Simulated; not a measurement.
(BeS)11/(ZnO)7 zinc blende (111) superlattice on BeS (ZnO held in this type, which need not be the stable form)

A (111) superlattice of 11 double layers of BeS and 7 of ZnO (both in the zinc blende type), in-plane lattice that of BeS; the cell holds Be11S11Zn7O7 (ZnO held in this type, which need not be the stable form).

These are PBE (plane waves to 420 eV, PAW) values and carry that method's errors. Scalar-relativistic, without spin–orbit coupling; PBE gaps are too small against experiment. Its k-point mesh 9×9×1, Fermi–Dirac width 0.01 eV.

| Quantity | Result |
|---|---|
| period | 49.07 Å |
| in-plane lattice vector | 3.448 Å |
| strain of bulk ZnO held on this lattice, in plane and along the normal | +5.58 %, then -4.06 % |
| PBE gap of the superlattice over the mesh and listed points off it | under 0.05 eV |
| slope of the mean potential energy in BeS | -1.0 MV/cm × e |
| slope of the mean potential energy in ZnO | +4.4 MV/cm × e |

```yaml
crystal:
  lattice:
    - [3.44789, 0.00000, 0.00000]
    - [-1.72395, 2.98596, 0.00000]
    - [0.00000, 0.00000, 49.07087]
  atoms:
    - { symbol: Be, position: [0.00000, 0.00000, 0.99849] }
    - { symbol: S, position: [0.00000, 0.00000, 0.04100] }
    - { symbol: Be, position: [0.33333, 0.66667, 0.05516] }
    - { symbol: S, position: [0.33333, 0.66667, 0.09824] }
    - { symbol: Be, position: [0.66667, 0.33333, 0.11254] }
    - { symbol: S, position: [0.66667, 0.33333, 0.15561] }
    - { symbol: Be, position: [0.00000, 0.00000, 0.16991] }
    - { symbol: S, position: [0.00000, 0.00000, 0.21298] }
    - { symbol: Be, position: [0.33333, 0.66667, 0.22727] }
    - { symbol: S, position: [0.33333, 0.66667, 0.27034] }
    - { symbol: Be, position: [0.66667, 0.33333, 0.28463] }
    - { symbol: S, position: [0.66667, 0.33333, 0.32769] }
    - { symbol: Be, position: [0.00000, 0.00000, 0.34198] }
    - { symbol: S, position: [0.00000, 0.00000, 0.38505] }
    - { symbol: Be, position: [0.33333, 0.66667, 0.39933] }
    - { symbol: S, position: [0.33333, 0.66667, 0.44240] }
    - { symbol: Be, position: [0.66667, 0.33333, 0.45668] }
    - { symbol: S, position: [0.66667, 0.33333, 0.49975] }
    - { symbol: Be, position: [0.00000, 0.00000, 0.51403] }
    - { symbol: S, position: [0.00000, 0.00000, 0.55711] }
    - { symbol: Be, position: [0.33333, 0.66667, 0.57130] }
    - { symbol: S, position: [0.33333, 0.66667, 0.61411] }
    - { symbol: Zn, position: [0.66667, 0.33333, 0.63551] }
    - { symbol: O, position: [0.66667, 0.33333, 0.67584] }
    - { symbol: Zn, position: [0.00000, 0.00000, 0.68770] }
    - { symbol: O, position: [0.00000, 0.00000, 0.72818] }
    - { symbol: Zn, position: [0.33333, 0.66667, 0.74003] }
    - { symbol: O, position: [0.33333, 0.66667, 0.78059] }
    - { symbol: Zn, position: [0.66667, 0.33333, 0.79231] }
    - { symbol: O, position: [0.66667, 0.33333, 0.83293] }
    - { symbol: Zn, position: [0.00000, 0.00000, 0.84458] }
    - { symbol: O, position: [0.00000, 0.00000, 0.88524] }
    - { symbol: Zn, position: [0.33333, 0.66667, 0.89682] }
    - { symbol: O, position: [0.33333, 0.66667, 0.93752] }
    - { symbol: Zn, position: [0.66667, 0.33333, 0.94919] }
    - { symbol: O, position: [0.66667, 0.33333, 0.99000] }
```
